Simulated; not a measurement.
## ZnSe/HgS zinc blende (001) superlattice Hg6Zn6S5Se7 on HgS, with like interfaces (HgS held in this type, which need not be the stable form)

A (001) superlattice of 6 double layers of ZnSe and 6 of HgS (both in the zinc blende type), in-plane lattice that of HgS; the last plane of HgS is replaced by that of ZnSe, so both interfaces are alike; the cell holds Zn6Se7Hg6S5 (HgS held in this type, which need not be the stable form).

Method: PBE (plane waves to 420 eV, PAW). No spin–orbit coupling; with elements this heavy it can move edges by tenths of an eV. Its k-point mesh 7×7×1, Fermi–Dirac width 0.01 eV.

The period is 34.57 Å and the in-plane lattice vector comes out as 4.237 Å. The strain of bulk ZnSe held on this lattice, in plane and along the normal is +4.53 %, then -5.32 % and the PBE gap of the superlattice over the mesh and listed points off it is under 0.05 eV, a closing that PBE's small gaps can cause.

```
CELL_PARAMETERS angstrom
      4.23747     0.00000     0.00000
      0.00000     4.23747     0.00000
      0.00000     0.00000    34.56593
ATOMIC_POSITIONS crystal
  Zn 0.00000 0.00000 0.04442
  Se 0.50000 0.00000 0.08379
  Zn 0.50000 0.50000 0.12305
  Se 0.00000 0.50000 0.16234
  Zn 0.00000 0.00000 0.20160
  Se 0.50000 0.00000 0.24087
  Zn 0.50000 0.50000 0.28014
  Se 0.00000 0.50000 0.31941
  Zn 0.00000 0.00000 0.35870
  Se 0.50000 0.00000 0.39795
  Zn 0.50000 0.50000 0.43732
  Se 0.00000 0.50000 0.47606
  Hg 0.00000 0.00000 0.52419
  S  0.50000 0.00000 0.56754
  Hg 0.50000 0.50000 0.61099
  S  0.00000 0.50000 0.65424
  Hg 0.00000 0.00000 0.69758
  S  0.50000 0.00000 0.74087
  Hg 0.50000 0.50000 0.78417
  S  0.00000 0.50000 0.82751
  Hg 0.00000 0.00000 0.87075
  S  0.50000 0.00000 0.91420
  Hg 0.50000 0.50000 0.95755
  Se 0.00000 0.50000 0.00568
```
